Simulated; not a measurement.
Pair distribution function (Al-N) of AlN (zinc blende; a metastable form), cell Al32N32, with the crystal as the starting point [in the run: it stayed crystalline; mean temperature 2127 K (target 2100 K); density 3.03 g/cm³, volume +7 % from the start crystal's; mean pressure -1.2 GPa against a target of 0; Γ point only, which a denser mesh shifts by 0.2 GPa in pressure and 0.03 eV/Å in forces], from MD at 2127 K. The numbers are results of PBE (plane waves, PAW), not measurements. Volume per atom 11.23 Å³, mean pressure -1.2 GPa.

```tsv
r (Å)	g(r)
1.14	0.00
1.18	0.00
1.22	0.00
1.26	0.00
1.30	0.00
1.34	0.00
1.38	0.00
1.42	0.00
1.46	0.00
1.50	0.00
1.54	0.02
1.58	0.01
1.62	0.09
1.66	0.31
1.70	0.89
1.74	1.79
1.78	3.18
1.82	4.84
1.86	5.80
1.90	6.20
1.94	5.80
1.98	4.87
2.02	4.05
2.06	3.02
2.10	2.15
2.14	1.54
2.18	1.02
2.22	0.66
2.26	0.45
2.30	0.28
2.34	0.15
2.38	0.10
2.42	0.05
2.46	0.05
2.50	0.03
2.54	0.02
2.58	0.01
2.62	0.01
2.66	0.00
2.70	0.00
2.74	0.00
2.78	0.00
2.82	0.00
2.86	0.00
2.90	0.00
2.94	0.00
2.98	0.01
3.02	0.01
3.06	0.03
3.10	0.04
3.14	0.07
3.18	0.14
3.22	0.20
3.26	0.30
3.30	0.42
3.34	0.63
3.38	0.85
3.42	1.11
3.46	1.43
3.50	1.81
3.54	2.18
3.58	2.52
3.62	2.89
3.66	2.96
3.70	3.09
3.74	3.00
3.78	2.88
3.82	2.65
3.86	2.35
3.90	1.92
3.94	1.61
3.98	1.21
4.02	0.93
4.06	0.61
4.10	0.43
4.14	0.29
4.18	0.19
4.22	0.11
4.26	0.06
4.30	0.05
4.34	0.04
4.38	0.06
4.42	0.09
```

### Question
From these data, give where the first shell ends and the number of neighbours in it.

### Answer
g is nil to two decimals from 2.66 to 2.94 Å, so any cut there serves; 4.0 N round each Al and 4.0 Al round each N in the shell, from n = 4πρ∫r²g(r)dr, where ρ is the number density of the neighbouring species alone, half that of all atoms.
